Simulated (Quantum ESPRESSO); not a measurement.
Worked example: self-consistent single point of AlCo₃ (P1, 8 atoms in the cell) in Quantum ESPRESSO.

Level of theory: LDA (PZ), PSlibrary ultrasoft (LDA) pseudopotentials (plane waves; Quantum ESPRESSO).

The change in words: atoms moved at random. Reference geometry:
```
CELL_PARAMETERS angstrom
      5.18853     0.00000     0.00000
     -2.59427     4.49340     0.00000
      0.00000     0.00000     4.17758
ATOMIC_POSITIONS crystal
  Al 0.66667 0.33333 0.25000
  Al 0.33333 0.66667 0.75000
  Co 0.16488 0.32976 0.25000
  Co 0.83512 0.67024 0.75000
  Co 0.83512 0.16488 0.75000
  Co 0.16488 0.83512 0.25000
  Co 0.67024 0.83512 0.25000
  Co 0.32976 0.16488 0.75000
```
Moments meant for the start (each program seeds them in its own way; μB, in the order of the atoms Al Al Co Co Co Co Co Co): 0.0 0.0 3.0 3.0 3.0 3.0 3.0 3.0.

Reference input (self-consistent single point, DFT, LDA (PZ), plane waves, PSlibrary ultrasoft (LDA) pseudopotentials): ecutwfc = 55 Ry; ecutrho = 330 Ry; occupations = smearing; smearing = gaussian; degauss = 0.0036749 Ry; nspin = 2; potentials = {Al: Al.pz-n-rrkjus_psl.1.0.0.UPF, Co: Co.pz-n-rrkjus_psl.1.0.0.UPF}; K_POINTS = automatic 5 5 5 0 0 0; conv_thr = 1e-10 Ry; mixing_beta = 0.4. This run's input differs from it in these lines:

```diff
@@ -9,5 +9,3 @@
 &system
-   ibrav = 4,
-   A = 5.1885333543,
-   C = 4.1775770000,
+   ibrav = 0,
    nat = 8,
@@ -30,12 +28,16 @@
 ATOMIC_POSITIONS angstrom
-Al    2.5942666771    1.4978005644    1.0443942500
-Al    0.0000000000    2.9956011288    3.1331827500
-Co    0.0000000000    1.4817441423    1.0443942500
-Co    2.5942666771    3.0116575508    3.1331827500
-Co    3.9053052851    0.7408720712    3.1331827500
-Co   -1.3110386080    3.7525296220    1.0443942500
-Co    1.3110386080    3.7525296220    1.0443942500
-Co    1.2832280692    0.7408720712    3.1331827500
+Al    2.6134379550    1.5677479578    1.0554397636
+Al   -0.0759526674    2.9391477284    3.0897986129
+Co   -0.0102267701    1.5419558303    1.0007594582
+Co    2.6061427149    3.0295954173    3.1391065542
+Co    3.9306353625    0.6657064931    3.1749626976
+Co   -1.3336687248    3.7712718580    1.0745688887
+Co    1.3076084842    3.7201324498    1.0403085797
+Co    1.3390824572    0.7380502653    3.1353592676
 K_POINTS automatic
 5 5 5  0 0 0
+CELL_PARAMETERS angstrom
+   5.1885330000     0.0000000000     0.0000000000
+  -2.5942670000     4.4934020000     0.0000000000
+   0.0000000000     0.0000000000     4.1775770000
```

The program printed (abridged):

```
     Self-consistent Calculation

     iteration #  1     ecut=    55.00 Ry     beta= 0.40

     Threshold (ethr) on eigenvalues was too large:
     Diagonalizing with lowered threshold

     total energy              =    -465.46828262 Ry
     estimated scf accuracy    <       0.25906060 Ry

     total magnetization       =     9.74 Bohr mag/cell
     absolute magnetization    =     9.92 Bohr mag/cell

     iteration #  2     ecut=    55.00 Ry     beta= 0.40

     total energy              =    -465.38734883 Ry
     estimated scf accuracy    <       2.46993382 Ry

     total magnetization       =     9.51 Bohr mag/cell
   [... lines left out ...]
     absolute magnetization    =     8.27 Bohr mag/cell

     iteration # 34     ecut=    55.00 Ry     beta= 0.40

     Magnetic moment per site  (integrated on atomic sphere of radius R)
     atom   1 (R=0.199)  charge=  1.2484  magn= -0.0594
     atom   2 (R=0.199)  charge=  1.2589  magn= -0.0586
     atom   3 (R=0.197)  charge=  7.5839  magn=  1.2690
     atom   4 (R=0.197)  charge=  7.5953  magn=  1.2459
     atom   5 (R=0.197)  charge=  7.5646  magn=  1.3616
     atom   6 (R=0.197)  charge=  7.5820  magn=  1.2977
     atom   7 (R=0.197)  charge=  7.5715  magn=  1.3274
     atom   8 (R=0.197)  charge=  7.5648  magn=  1.3273
     End of self-consistent calculation

     Number of k-points >= 100: set verbosity='high' to print the bands.

     the Fermi energy is    11.3207 ev

!    total energy              =    -465.60766871 Ry
     estimated scf accuracy    <          7.6E-11 Ry
     smearing contrib. (-TS)   =      -0.00075639 Ry
     internal energy E=F+TS    =    -465.60691232 Ry

     total magnetization       =     7.46 Bohr mag/cell
     absolute magnetization    =     8.27 Bohr mag/cell

     convergence has been achieved in  34 iterations

     Forces acting on atoms (cartesian axes, Ry/au):

     atom    1 type  1   force =    -0.00022074   -0.01944953    0.00048757
     atom    2 type  1   force =     0.01597919    0.00792448    0.00991706
     atom    3 type  2   force =     0.00645709   -0.01701714    0.00568168
   [... lines left out ...]

     Total force =     0.042166     Total SCF correction =     0.000008

          total   stress  (Ry/bohr**3)                   (kbar)     P=     -235.01
  -0.00164218  -0.00001521  -0.00000001         -241.57       -2.24       -0.00
  -0.00001521  -0.00157673  -0.00000903           -2.24     -231.94       -1.33
  -0.00000001  -0.00000903  -0.00157387           -0.00       -1.33     -231.52

   JOB DONE.
```

The run converged in 34 iterations. Against the reference run the free energy rises by 10.4 meV/atom, the pressure goes from -24.03 to -23.50 GPa, the largest force goes from 0.071 to 0.525 eV/Å and the size of the net moment stays at 0.93 μB/atom.

The starting cell comes from a database of computed structures (which also holds hypothetical and non-ambient phases and stackings), without a prior relaxation at this level. Its lattice was rescaled by a random factor within 2.5 % of one. For this run, on top of that: atoms moved at random. The magnetic order is the one reached from the typed start; others were not searched systematically. With a pressure of about -24 GPa the cell is away from its equilibrium volume at this level.

Cost on one core of a shared machine: roughly 10 min.
